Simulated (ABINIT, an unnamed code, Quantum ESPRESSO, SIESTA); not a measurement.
**Code comparison for YB2 (P6/mmm, 3 atoms in the cell)**

Relaxation of cell and atoms.

```
YB2
1.0
    3.30084     0.00000     0.00000
   -1.65042     2.85861     0.00000
    0.00000     0.00000     3.86250
Y B
1 2
Direct
  0.00000   0.00000   0.00000
  0.33333   0.66667   0.50000
  0.66667   0.33333   0.50000
```

Shared settings, as the unnamed code writes them: kpoints.mp_grid.grid = 8 8 6; scf.occupations.method = fermi_dirac; scf.occupations.width = 0.1 eV. Potentials and cutoffs stand in the table.

```json
[
 {"code": "ABINIT", "model": "PBEsol, PAW (JTH v2.0 PBE PAW, files made for PBE)", "final volume (Å³/atom)": "11.83", "cutoff": "20 Ha"},
 {"code": "unnamed code", "model": "PBEsol, PAW files made with PBE", "final volume (Å³/atom)": "11.82", "cutoff": "420 eV"},
 {"code": "SIESTA", "model": "GGA PBEsol, numerical atomic orbitals DZP, PseudoDojo PBEsol standard norm-conserving potentials (rewritten from UPF to PSML)", "final volume (Å³/atom)": "11.78", "cutoff": "grid 400 Ry"},
 {"code": "Quantum ESPRESSO", "model": "PBEsol, PSlibrary ultrasoft (PBE) pseudopotentials", "final volume (Å³/atom)": "11.87", "cutoff": "50 Ry"}
]
```

The spread over the programs that give each value: final volume within 0.09 Å³/atom.

SIESTA uses small atom-centred bases, whose incompleteness enters pressures, forces and empty levels differently from a plane-wave cutoff. The programs treat the finite-basis stress differently while the cell relaxes: the unnamed code adds an estimate of it, ABINIT smooths its cutoff (ecutsm).

The starting cell comes from a database of computed structures (which also holds hypothetical and non-ambient phases and stackings), without a prior relaxation at this level.

Left out of this page: GPAW (not drawn, or without a comparable value).

Keys are those of the unnamed code.
